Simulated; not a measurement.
Base system: Ti in the hcp (Mg type) structure (space group P6_3/mmc, No. 194; a = 2.936 Å, c = 4.636 Å).

The other end (x = 1) is Zr in the hcp (Mg type) structure (space group P6_3/mmc, No. 194): 23.50 Å³/atom, gap zero.

Level of theory: r2SCAN (PAW, no spin-orbit coupling).

Modification: Zr replaces 37.5 % of the Ti, ordered in a cell of 8 atoms (starting symmetry Pm) and fully relaxed.

Starting cell:

```yaml
crystal:
  lattice:
    - [-3.06181, 0.00000, 0.00000]
    - [0.00000, -5.30321, 4.83524]
    - [0.00000, 5.30321, 4.83524]
  atoms:
    - { symbol: Ti, position: [0.00000, 0.20833, 0.54167] }
    - { symbol: Zr, position: [0.50000, 0.95833, 0.79167] }
    - { symbol: Zr, position: [0.00000, 0.70833, 0.04167] }
    - { symbol: Ti, position: [0.50000, 0.45833, 0.29167] }
    - { symbol: Ti, position: [0.50000, 0.04167, 0.20833] }
    - { symbol: Ti, position: [0.00000, 0.79167, 0.45833] }
    - { symbol: Zr, position: [0.50000, 0.54167, 0.70833] }
    - { symbol: Ti, position: [0.00000, 0.29167, 0.95833] }
```

Question: What does the calculation give for the mixing energy after the change?

Answer: The mixing energy comes out as +0.05 eV/atom (to 0.01 eV only: unlike meshes or grids).

Question: How does this affect the deviation of the volume from the linear?

Answer: The deviation of the volume from the linear (Vegard-type) interpolation amounts to -0.1 %.

These are small ordered cells, not random alloys; other orderings at the same x differ. Whether these cells are dynamically stable was not tested. All final runs are without spin polarisation.
